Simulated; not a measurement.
Structure of amorphous Si₆₄ (periodic cell):

```xyz
64
Lattice="11.1200 -0.6738 -0.0572 -0.6738 10.1384 -0.0729 -0.0572 -0.0729 11.3460" Properties=species:S:1:pos:R:3 pbc="T T T"
Si     5.4778     2.5625     1.3819
Si     0.3321     8.8119     5.5961
Si     2.7660     1.6930     4.5571
Si     1.9591     5.7998     5.0818
Si     3.7955     1.0751     2.5463
Si     0.6428     4.2204     3.9601
Si     6.5744     8.1880     2.8944
Si     6.3990     0.2412     8.5895
Si     5.0681     6.8251     4.0717
Si     2.5078     8.9119     2.3671
Si     5.4115     3.2248     5.0379
Si    10.0931     2.1071    10.0578
Si     2.2738     8.1080     4.5261
Si     0.9765     9.8040     7.5965
Si     0.5723     0.7265     4.5590
Si     5.8588     6.8996     1.0463
Si     1.5154     6.1838     7.4245
Si     6.5268     4.7408     1.7134
Si    -0.3387     7.0221     8.8690
Si     7.1169     1.4756     5.0843
Si     8.7363     4.7231     4.9187
Si     3.7900     7.0361     2.0036
Si     8.7599     7.6133     3.3112
Si     2.1016     4.0058     2.0182
Si     9.8776     6.2460     1.8471
Si     8.8205     2.7405     6.2091
Si     3.5964     7.2733     7.5965
Si     0.0875     0.4009     1.0402
Si     4.1095     5.0267    10.2974
Si     7.1548     6.8087     8.5536
Si    10.0245    -0.3129     2.9582
Si     1.1891     2.8601     9.4088
Si     6.5736     5.0326     4.0899
Si     1.9736     1.7927     1.2734
Si    10.0073    -0.2243    10.2865
Si     9.2752     2.9085     0.8284
Si     7.7797     0.3834     3.0643
Si     4.6729     2.7881    10.5714
Si     7.7058    -0.1944    10.5701
Si     3.3051     3.9609     4.1027
Si     9.9085     8.6086     8.3601
Si     1.3115     2.0403     7.3031
Si     2.5109     5.7975     0.4678
Si     2.7175     1.4768    10.4737
Si     4.2153     8.7736     9.2493
Si     8.7226     5.2796     9.3246
Si     8.0627     8.2060     6.8975
Si     6.8911    -0.4566     6.4156
Si     2.0521     9.3609     9.6909
Si     9.8371     4.1437     2.8706
Si     8.4516     3.0862     8.5610
Si     3.4665     1.2439     6.7757
Si    -0.1387     2.6774     5.6354
Si     1.1005     7.4197    10.6810
Si     2.6645     4.4240     8.5141
Si     4.3428     8.3041     5.6924
Si     0.4472     8.4501     1.2903
Si     4.6678     3.5443     7.3012
Si     5.1542     5.6703     8.2326
Si     9.4107     6.9212     5.4386
Si     8.4993     5.0569     0.3302
Si     6.0553     7.8463    10.3749
Si     6.1604     2.5030     8.7961
Si     7.4701     1.4130     1.0035
```

These are PBE, scalar-relativistic without spin-orbit coupling (plane waves to 420 eV, PAW) values and carry that method's errors.

The cell was made by melting and quenching with the CHGNet potential and then relaxed with DFT. The hot cell started wider than the set density and was brought back towards it in steps. It is the lowest in DFT energy of 2 quenches. It is a model cell: composition and starting density were chosen by hand, and all elements were melted together. No dispersion term was used. A short ab initio anneal came between quench and relaxation. Its density started from a set value of 2.34 and ended at 2.34 g/cm³. The simulated quench (nominally 120 K/ps over its main leg) is rapid and tends to freeze in more defects than a deposited or slowly cooled glass has. Values belong to this one cell and scatter from quench to quench. The volume was held where the preparation left it and the shape relaxed, at a PBE pressure of 2.5 GPa. Stress components on the final sampling reach 2.6 GPa. On a 2×2×2 Γ-centred mesh force components of up to 0.27 eV/Å stay, since the relaxation ran on one k-point at (1/4, 1/4, 1/4).

Cut-offs for bonds: Si-Si 2.70 Å.

Question: Give the coordination numbers, mean bond lengths and angles.

Answer: 
The mean coordination of Si is 4.06 (60 with 4, 4 with 5). The mean Si-Si bond is 2.369 Å (spread 0.064 Å, 130 counted) and the bond angle at Si is mean 108.0°, spread 16.5°.

Question: Which atoms depart from the most common coordination of their element?

Answer: Si6 has 5 (Si50 2.26 Å, Si4 2.34 Å, Si53 2.41 Å, Si24 2.44 Å, Si40 2.68 Å); Si14 has 5 (Si2 2.32 Å, Si41 2.39 Å, Si49 2.40 Å, Si42 2.43 Å, Si52 2.57 Å); Si40 has 5 (Si3 2.38 Å, Si24 2.41 Å, Si11 2.42 Å, Si4 2.48 Å, Si6 2.68 Å); Si58 has 5 (Si63 2.36 Å, Si59 2.37 Å, Si11 2.40 Å, Si55 2.50 Å, Si52 2.65 Å).

Question: What Bader charges do the atoms carry, from a run on one k-point at (1/4, 1/4, 1/4)?

Answer: Means (range): Si +0.00 e (-0.24 to +0.08).
```tsv
atom	charge (e)
Si1	+0.03
Si2	+0.00
Si3	+0.03
Si4	-0.03
Si5	+0.02
Si6	+0.03
Si7	-0.07
Si8	-0.07
Si9	-0.05
Si10	+0.06
Si11	-0.01
Si12	+0.03
Si13	+0.04
Si14	-0.10
Si15	-0.05
Si16	+0.00
Si17	-0.00
Si18	+0.02
Si19	+0.03
Si20	+0.04
Si21	+0.04
Si22	-0.03
Si23	-0.07
Si24	-0.04
Si25	-0.03
Si26	+0.02
Si27	-0.02
Si28	+0.01
Si29	-0.11
Si30	-0.03
Si31	-0.00
Si32	+0.03
Si33	+0.02
Si34	+0.00
Si35	-0.00
Si36	-0.05
Si37	+0.01
Si38	+0.05
Si39	-0.03
Si40	-0.00
Si41	-0.00
Si42	-0.24
Si43	+0.06
Si44	-0.01
Si45	-0.04
Si46	+0.05
Si47	+0.03
Si48	+0.06
Si49	+0.08
Si50	+0.03
Si51	+0.03
Si52	+0.06
Si53	+0.00
Si54	-0.02
Si55	+0.01
Si56	+0.04
Si57	+0.04
Si58	+0.00
Si59	-0.03
Si60	+0.00
Si61	-0.01
Si62	+0.08
Si63	+0.04
Si64	+0.04
```
